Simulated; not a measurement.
# Volume per atom of theta Al2O3 (model structure) at several levels of theory

No measured value is used here.

| level (code) | value (Å³/atom) |
|---|---|
| LDA | 9.16 |
| PBE | 9.66 |
| PBEsol | 9.42 |
| PBE-D3(BJ) | 9.47 |
| PBE-D4 | 9.45 |
| rVV10 | 9.68 |
| r²SCAN | 9.36 |

The program's density-functional and Hartree–Fock values are scalar-relativistic unless marked +SOC, with PAW data made under PBE.

A model structure was made by putting elements into a prototype or built by hand; it is no filed structure, need not be a known phase, and can be a saddle point held by its symmetry.

The program is an electronic-structure code.
